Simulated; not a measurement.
Take BAs in the zinc blende structure (space group F-43m, No. 216; a = 4.809 Å) as the base.

Calculations: PBE (PAW; 420 eV plane waves; no SOC), earlier PAW set.

One change was made to it. Results:

The shortest interatomic distance rises by 0.2866 Å to 2.369 Å; the band gap goes from 1.21 eV to zero; the density rises by 2.02 g/cm³ (5.12 g/cm³ → 7.14 g/cm³).

### Question
Which of these changes matches the shifts?
(A) B → Pt
(B) B → Ru
(C) B → In

### Answer
B, B → Ru. For comparison, the shortest interatomic distance in the other runs: B → Pt gives 2.435 Å; B → In gives 2.679 Å.

Whether these cells are dynamically stable was not tested. As relaxed here, RuAs and PtAs are hypothetical phases, not in the database extracts checked. All final runs are without spin polarisation. An odd electron count without spin: RuAs and PtAs. PtAs has a high density of states at the Fermi level and may be magnetic at this level. A zero or small gap of InAs can be the functional's error rather than a property of the material.
